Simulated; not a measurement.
**H on the 1x1 (10-10) surface of wurtzite ZnO (cut with top plane O + Zn), one in a 2x1 cell, started at the site 'hollow O'**

Level of theory: PBE (plane waves to 420 eV, PAW).

Set-up: 33 atoms, 9.4 Å thick at the start under the adsorbate (thin: gaps and levels are the slab's own); mesh 3x4x1; 0.01 eV smearing; dipole correction on; 16 atoms held, the rest relaxed; no symmetry held; spin-polarised, no spin-orbit, no U, no dispersion correction. The starting moment vanished. At the end it is bonded to O. In PBE it is, or lies within 0.03 eV of, the lowest of the starts that converged.

```
Item                                                                                                                            Value
--------------------------------------------------------------------------------------  ---------------------------------------------
adsorption energy against ½ H2(g)                                                                                           -0.006 eV
change of the step from the bottom to the top vacuum level, against the clean slab                                           -1.62 eV
energy released by relaxation                                                                                                 1.93 eV
height of the binding atom over the mean of the host atoms within 0.3 Å of the top one                                        1.054 Å
magnetic moment of the cell                                                                                                   0.00 μB
nearest host atoms of the binding atom                                                        O at 0.98 Å, Zn at 2.56 Å, Zn at 2.62 Å
largest move of a host atom                                                                                                    0.21 Å
note                                                                                    the adsorbate left its starting site by 1.2 Å
cost                                                                                                          roughly 60 core-minutes
```

A negative adsorption energy means that the adsorbate is more stable on the surface than in its reference. Here it is close to zero, and its sign is not settled: the number of filled bands differs between k-points, as in a metal, and the 3x4x1 mesh is coarse for that.
